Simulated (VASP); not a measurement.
## Rb: stress against strain

Rb (bcc, Im-3m, 86.632 Å³/atom and stress up to 0.01 GPa in the relaxed cell, cube axes along x, y and z) under a strain ε along a cube axis (axis z), the other axes held. PBEsol in VASP (plane waves, PAW), 480 eV, 12×12×12 Γ-centred mesh, Methfessel-Paxton smearing 0.10 eV. Stress is positive for a compressed cell.

Here s stands for strain and y for stress zz.

```
strain (%)  stress zz (GPa)
----------  ---------------
-1.50                  0.03
-1.00                  0.01
-0.50                  0.00
0.00                  -0.01
0.50                  -0.02
1.00                  -0.03
1.50                  -0.05
3.00                      ?
```

Fit y of the 7 rows that show it with a straight line. Means: s 0, y -0.010. About the means, the sum of products is -0.17000 and the sum of squares of s is 7.0000; the slope is their ratio. Least squares gives y = -0.010 - 0.0243·s. Residuals (row less fit): 0.004, -0.004, -0.002, 0.000, 0.002, 0.004, -0.004; standard error 0.004 (degrees of freedom: 5). The slope gives the elastic constant C11 = about 2.4 GPa.

**Question.** Estimate the missing y (s = 3.00); what did the run itself give?

**Answer.** y = -0.010 - 0.0243 × 3.0 = -0.083 GPa. The calculation gives -0.08 GPa, which the fit meets to the printed digits. The row lies outside the fitted rows, so this is an extrapolation. The scatter of the fitted rows lies at the last printed digit.

In a metal these values are sensitive to mesh and smearing; energies are taken to zero smearing, stresses follow the free energy. Rows are the converged runs of the series near zero and its far end, less any whose ions stayed unrelaxed beside relaxed ones; series whose fitted rows scatter by over a few per cent of the range, as at a crossing or softening among them, aren't shown in this form. Most that stay on the fit to the last digits aren't either.
